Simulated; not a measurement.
Most stable of the computed structures of the (111)A surface of zinc-blende InAs (In plane on top) against the chemical potentials. Δμ(H) counts from half an H2 molecule at 0 K; Δμ(In) runs from -0.48 eV (As-rich) to 0 (In-rich), a span set by the bulk's formation energy. Candidates: 2x2 with 3 H on 4 top atoms; 2x2 As adatom at T4; H on every top atom [spin start, no net moment]; 2x2 cell from a buckled start [spin start, no net moment]; 2x2 As adatom at T1; 2x2 In adatom at H3; 2x2 In adatom at T4; 2x2 with 1 H on 4 top atoms; 2x2 As adatom at H3; As trimer, 2x2. Reservoirs: In: tetragonal indium, As: rhombohedral As. These are constructed structures in small cells; real faces may alloy, dewet or reconstruct in larger ones, and not all known structures of the face are among them. Slabs of about 15 Å with all that they carry, Fermi-Dirac smearing of 0.025 eV. Bottom of the slabs: H caps. Relaxed from the named starts with such symmetry as they have, on meshes of like density; energies extrapolated to zero smearing; no spin-orbit coupling, no U. Spin-polarised runs, if any, are marked in brackets, and their order is one that fits the cell; the others ran without spin.

The numbers are results of PBE (plane waves to 420 eV, PAW), not measurements.

```json
[
 {"Δμ(H) (eV)": "-2.0", "Δμ(In) = -0.48 eV": "As trimer, 2x2", "Δμ(In) = -0.36 eV": "As trimer, 2x2", "Δμ(In) = -0.24 eV": "As trimer, 2x2", "Δμ(In) = -0.12 eV": "2x2 cell from a buckled start", "Δμ(In) = 0.00 eV": "2x2 cell from a buckled start"},
 {"Δμ(H) (eV)": "-1.5", "Δμ(In) = -0.48 eV": "As trimer, 2x2", "Δμ(In) = -0.36 eV": "As trimer, 2x2", "Δμ(In) = -0.24 eV": "___", "Δμ(In) = -0.12 eV": "2x2 cell from a buckled start", "Δμ(In) = 0.00 eV": "2x2 cell from a buckled start"},
 {"Δμ(H) (eV)": "-1.0", "Δμ(In) = -0.48 eV": "As trimer, 2x2", "Δμ(In) = -0.36 eV": "As trimer, 2x2", "Δμ(In) = -0.24 eV": "As trimer, 2x2", "Δμ(In) = -0.12 eV": "2x2 cell from a buckled start", "Δμ(In) = 0.00 eV": "2x2 cell from a buckled start"},
 {"Δμ(H) (eV)": "-0.5", "Δμ(In) = -0.48 eV": "___", "Δμ(In) = -0.36 eV": "As trimer, 2x2", "Δμ(In) = -0.24 eV": "As trimer, 2x2", "Δμ(In) = -0.12 eV": "2x2 cell from a buckled start", "Δμ(In) = 0.00 eV": "2x2 cell from a buckled start"},
 {"Δμ(H) (eV)": "0.0", "Δμ(In) = -0.48 eV": "___", "Δμ(In) = -0.36 eV": "As trimer, 2x2", "Δμ(In) = -0.24 eV": "2x2 with 3 H on 4 top atoms", "Δμ(In) = -0.12 eV": "2x2 with 3 H on 4 top atoms", "Δμ(In) = 0.00 eV": "2x2 with 3 H on 4 top atoms"}
]
```

Q: What belongs in the gaps?

A: 
- -1.5, Δμ(In) = -0.24 eV: As trimer, 2x2
- -0.5, Δμ(In) = -0.48 eV: As trimer, 2x2
- 0.0, Δμ(In) = -0.48 eV: As trimer, 2x2
